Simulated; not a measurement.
**GaN: energy against strain**

GaN (zinc blende, F-43m, 11.763 Å³/atom at rest) under an equal strain ε in the (001) plane with the normal axis free, as in a coherent film. PBE in a plane-wave DFT program (PAW, default set), 420 eV, 12×12×12 Γ-centred mesh, Fermi-Dirac smearing 0.05 eV; ions are relaxed within the symmetry of each cell.

Here s stands for strain and y for E less E0.

| strain (%) | E less E0 (meV/atom) |
|---|---|
| -1.50 | 4.27 |
| -1.00 | 1.89 |
| -0.50 | 0.47 |
| 0.00 | 0.00 |
| 0.50 | 0.46 |
| 1.00 | 1.79 |
| 1.50 | 3.98 |
| 3.00 | ? |

Fit y of the 7 rows that show it with a parabola. Least squares gives y = 0.006 - 0.0771·s + 1.8314·s². Residuals (row less fit): 0.028, -0.024, -0.032, -0.006, 0.035, 0.030, -0.031; standard error 0.037 (degrees of freedom: 4). Twice the quadratic coefficient over the volume, 2 × 1.8314 meV × 10⁴ × 0.1602 / 11.763 Å³, is twice the biaxial elastic modulus of this plane = 499 ± 4 GPa.

Task: Predict the withheld y at s = 3.00 from the fit, and compare with the calculation.

Result: y = 0.006 - 0.0771 × 3.0 + 1.8314 × 3.0² = 16.257 meV/atom. The calculation gives 15.35 meV/atom, 0.907 meV/atom below the prediction (5.9 % of the range of y in the table). The row lies outside the fitted rows, so this is an extrapolation. From the scatter of the fitted rows alone, a prediction at this place has a standard error of 0.142 meV/atom, so the miss is 6.4 times that.

One order more, fitted to all 13 runs of the series, follows each within 0.02, so the miss is the next term of a smooth law. GaN is here a metastable form; wurtzite is the usual one. Rows are the converged runs of the series near zero and its far end; series whose fitted rows scatter by over a few per cent of the range, as at a crossing or softening among them, aren't shown in this form. Most that stay on the fit to the last digits aren't either.
